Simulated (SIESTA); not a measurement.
A user runs SIESTA on SiO2 (P6_222, 9 atoms in the cell) and asks whether the run is sound. The aim is a self-consistent single point with DFT, GGA PBEsol, numerical atomic orbitals TZP, PseudoDojo PBEsol standard norm-conserving potentials (rewritten from UPF to PSML).

Cell that was meant: a = 5.0130 Å, b = 5.0130 Å, c = 5.4700 Å, α = 90.00°, β = 90.00°, γ = 120.00°.

Part of the input:

```
OccupationFunction           MP
OccupationMPOrder            0
ElectronicTemperature        2320.9 K
NetCharge                    1.0

MaxSCFIterations             150
SCF.Mixer.Method             Pulay
```

Log, with long lists cut:

```
reinit: Reading from file input.fdf

reinit: System Name: SiO2
reinit: System Label: siesta

   [... lines left out ...]
outcell: Cell angles (23,13,12) (deg):     90.0000     90.0000    120.0000
outcell: Cell volume (Ang**3)        :    119.0456
new_DM -- step:     1
Initializing Density Matrix...

Attempting to read DM from file... Failed...
DM filled with atomic data:
Note: For starting DM, Qtot, Tr[D*S] =         47.00000000         48.00000000

InitMesh: MESH = 50 x 50 x 64 = 160000
InitMesh: Mesh cutoff (required, used) =   350.000   366.594 Ry

stepf: Methfessel-Paxton step function
       Using Hermite-Gauss polynomials of order  0
        iscf     Eharris(eV)        E_KS(eV)     FreeEng(eV)     dDmax    Ef(eV) dHmax(eV)
   scf:    1    -3005.204483    -3027.448992    -3027.587613  1.518965-11.482714  8.367312
   scf:    2    -2951.118896    -3011.013290    -3011.104012  0.390752 -5.179091 12.665689
   scf:    3    -3047.656123    -3037.907996    -3038.029337  0.248389 -8.882493  0.288839
   scf:    4    -3037.835193    -3037.889651    -3038.009621  0.009714 -8.677196  0.349975
   scf:    5    -3037.931833    -3037.918134    -3038.039081  0.010630 -8.749728  0.026113
   scf:    6    -3037.918349    -3037.918245    -3038.039239  0.001665 -8.743320  0.020263
   scf:    7    -3037.917843    -3037.918190    -3038.039373  0.003118 -8.745795  0.026507
   scf:    8    -3037.918363    -3037.918346    -3038.039437  0.000714 -8.734175  0.012841
   scf:    9    -3037.918349    -3037.918357    -3038.039469  0.000382 -8.737427  0.000093
   scf:   10    -3037.918357    -3037.918357    -3038.039469  0.000002 -8.737475  0.000123
SCF Convergence by DM+H criterion
max |DM_out - DM_in|         :     0.0000021030
max |H_out - H_in|      (eV) :     0.0001226707
SCF cycle converged after 10 iterations

Using DM_out to compute the final energy and forces

siesta: E_KS(eV) =            -3037.9184

siesta: E_KS - E_eggbox =     -3037.9184

siesta: Atomic forces (eV/Ang):
     1   -0.000000   -0.000000    0.000066
     2    0.000000   -0.000000    0.000422
     3   -0.000000    0.000000   -0.000489
     4    0.318801   -0.184725   -0.001211
     5    0.318719    0.184797    0.001384
     6    0.000104    0.368301   -0.000173
     7   -0.318801    0.184725   -0.001211
     8   -0.318719   -0.184797    0.001384
     9   -0.000104   -0.368301   -0.000173
   Tot   -0.000000   -0.000000   -0.000001
   [... lines left out ...]
siesta: FreeEng =     -3038.039469
   [... lines left out ...]
siesta:     0.000008   -0.028673    0.000000
siesta:     0.000000    0.000000   -0.043961

siesta: Cell volume =        119.045596 Ang**3

siesta: Pressure (static):
siesta:                Solid            Molecule  Units
siesta:           0.00036757          0.00044767  Ry/Bohr**3
siesta:           0.03374908          0.04110349  eV/Ang**3
siesta:          54.07198475         65.85505613  kBar
```

Is this run sound? If not, what is wrong?

The run is not sound. The fault is an unintended net charge. A charged periodic cell changes the electron count and is neutralised by a uniform background, so energy, forces and pressure belong to another system. To fix it, remove the charge. The run converged in 10 iterations without an error; against the sound input the pressure goes from 3.08 to 5.41 GPa, the largest force goes from 0.429 to 0.368 eV/Å and no clean gap remains on the mesh (levels overlap or are partly filled), against 5.76 eV before. The full log also holds: “madelung: WARNING: Charged system, but not an atom or molecule.” and “madelung: WARNING: Energy correction terms can not be applied.”.

The sound input it was made from differs as follows (other fixes are possible):
```diff
-NetCharge                    1.0
```

With that input, the run converged in 9 iterations: free energy E − TS -3046.4574 eV; top of the valence band (on the code's own zero) -8.19 eV; gap on the k-point mesh 5.76 eV; pressure 3.08 GPa; largest force (vector length) 0.429 eV/Å (DFT, GGA PBEsol, numerical atomic orbitals TZP, PseudoDojo PBEsol standard norm-conserving potentials (rewritten from UPF to PSML)).

On the sound input: the starting cell comes from a database of published, mostly measured structures (it also holds non-ambient and calculated ones), without a prior relaxation at this level. Values carry the incompleteness of an atom-centred basis. With a pressure of about 3 GPa the cell is away from its equilibrium volume at this level.
